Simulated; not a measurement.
Here is the system:

End structure of F on the 1x1 (0001) surface of hcp Ru, one in a 1x1 cell, started at the site 'bridge Ru-Ru (span 2.7 Å)':

```yaml
crystal:
  lattice:
    - [2.72140, 0.00000, 0.00000]
    - [-1.36070, 2.35680, 0.00000]
    - [0.00000, 0.00000, 25.50000]
  atoms:
    - { symbol: Ru, position: [0.66667, 0.33333, 0.37633] }
    - { symbol: Ru, position: [0.33333, 0.66667, 0.45766] }
    - { symbol: Ru, position: [0.65501, 0.32751, 0.54264] }
    - { symbol: Ru, position: [0.29869, 0.64934, 0.62472] }
    - { symbol: F, position: [0.25100, 0.12550, 0.68708] }
```

Model: 5-atom slab, 6.3 Å thick at the start under the adsorbate (thin: gaps and levels are the slab's own), 12x12x1 mesh, Fermi-Dirac 0.1 eV, dipole correction, 2 atoms held, the rest relaxed; held to the start's symmetry, so lower structures may exist; no spin, no spin-orbit, no U, no dispersion correction. At the end it is bonded to 2 Ru. In PBE it is, or lies within 0.03 eV of, the lowest of the starts that converged.

A negative adsorption energy means that the adsorbate is more stable on the surface than in its reference.

What is the computed adsorption energy against ½ F2(g) (PBE)?

-2.45 eV

What is the computed change of the work function (PBE)?

2.56 eV

Estimate the change of the step from the bottom to the top vacuum level, against the clean slab that PBE returns for this input.

2.58 eV

Predict the work function of the top face from PBE.

7.56 eV
